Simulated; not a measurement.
A structure of WS2 on WS2 (WS2 trigonal-prismatic (1H)) off equilibrium:

```
CELL_PARAMETERS angstrom
      3.15936     0.00000     0.00000
     -1.57968     2.73608     0.00000
      0.00000     0.00000    27.38000
ATOMIC_POSITIONS crystal
  S  0.66667 0.33333 0.32871
  W  0.33333 0.66667 0.38605
  S  0.66667 0.33333 0.44339
  S  0.66667 0.33333 0.55661
  W  0.33333 0.66667 0.61395
  S  0.66667 0.33333 0.67129
```

Level of theory: PBE (plane waves to 420 eV, PAW). Spin–orbit coupling is left out. Its k-point mesh 12×12×1, Fermi–Dirac width 0.01 eV. A dipole correction is on.

### Question
What forces act on the atoms (eV/Å, in the order given)?

### Answer
```csv
atom,Fx,Fy,Fz
S1,0.000,0.000,-0.236
W2,0.000,0.000,-0.081
S3,0.000,0.000,-0.276
S4,0.000,0.000,0.276
W5,0.000,0.000,0.081
S6,0.000,0.000,0.236
```
